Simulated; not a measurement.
Band gap of Bi2Te3 (model structure, started from the A-La2O3 type, P-3m1, No. 164, 5 atoms in the cell) at several levels of theory

No measured value is used here.

| level (code) | value (eV) |
|---|---|
| LDA | 0.42 |
| PBEsol+SOC | 0.08 (indirect) |
| r²SCAN+SOC | 0.14 (indirect) |
| dielectric-dependent PBEsol hybrid | (withheld) |
| HSE06+SOC | 0.18 (indirect) |
| PBE0 | (withheld) |
| r²SCAN0 | 1.60 |

Problem. What belongs in the gaps?

Solution. 
- dielectric-dependent PBEsol hybrid, value (eV): 0.59
- PBE0, value (eV): 1.44

Computed values are for a static lattice. Spin–orbit coupling is included only where a level's name says +SOC; with heavier elements it mostly lowers gaps and can invert bands.  The dielectric-dependent PBEsol hybrid took an exact-exchange fraction of 0.039 (1/ε∞ as computed). Values are at the PBEsol cell. Cutoffs and k meshes differ between the levels. The program's density-functional and Hartree–Fock values are scalar-relativistic unless marked +SOC, with PAW data made under PBE.

A model structure was made by putting elements into a prototype or built by hand; it is no filed structure, need not be a known phase, and can be a saddle point held by its symmetry.
